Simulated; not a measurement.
```yaml
crystal:
  lattice:
    - [3.05786, 0.00000, 0.00000]
    - [-1.52893, 2.64819, 0.00000]
    - [0.00000, 0.00000, 29.97442]
  atoms:
    - { symbol: Li, position: [0.00000, 0.00000, 0.00002] }
    - { symbol: Li, position: [0.66667, 0.33333, 0.08335] }
    - { symbol: Li, position: [0.33333, 0.66667, 0.16665] }
    - { symbol: Li, position: [0.00000, 0.00000, 0.24998] }
    - { symbol: Li, position: [0.33333, 0.66667, 0.33335] }
    - { symbol: Li, position: [0.00000, 0.00000, 0.41669] }
    - { symbol: Li, position: [0.66667, 0.33333, 0.49998] }
    - { symbol: Li, position: [0.33333, 0.66667, 0.58331] }
    - { symbol: Li, position: [0.66667, 0.33333, 0.66669] }
    - { symbol: Li, position: [0.33333, 0.66667, 0.75002] }
    - { symbol: Li, position: [0.00000, 0.00000, 0.83331] }
    - { symbol: Li, position: [0.66667, 0.33333, 0.91665] }
```

Method: PBE (plane waves to 420 eV, PAW). No spin–orbit coupling. Its k-point mesh 27×27×4, Fermi–Dirac width 0.1 eV.

Question: Which polytype is this, and how does it compare with the cubic form?

Answer: Li 12R (hcch), stacking ACBABACBCBAC, hexagonality 50 %, space group R-3m (a stacking that need not occur in nature); 0 meV/atom against 3C, layer spacing over a = 0.8169 (ideal 0.8165).
